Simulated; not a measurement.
A computed series for SnS: response to strain

Take SnS in the rock salt structure (space group Fm-3m, No. 225; a = 5.849 Å; a model cell) as the base. Axes: x, y, z lie along the cube axes.

Strains are applied to the cell and any free atomic positions relax; under biaxial strain the out-of-plane vector relaxes too.

Levels (PAW): PBE (420 eV, without spin-orbit coupling); PBEsol (420 eV, without spin-orbit coupling).

The base cell above is that of PBE; each level relaxes its own structures.

Notes on the quantities. pressure: mean of the normal stresses, compression positive.

```csv
case,"pressure, PBE","pressure, PBEsol"
"biaxial strain −2.03 %, plane normal [001], relaxed out of plane",2.2 GPa,2.5 GPa
"biaxial strain −1.29 %, plane normal [001], relaxed out of plane",1.3 GPa,1.5 GPa
isotropic strain +4.63 %,-5.5 GPa,-6.2 GPa
uniaxial strain ε_yy = +0.90 %,-0.5 GPa,-0.5 GPa
```

The two levels differ by at most about 0.7 GPa. They put the cases in the same order.

Whether these cells are dynamically stable was not tested. The base started in P3_121 and relaxed to Fm-3m at this level. All final runs are without spin polarisation.
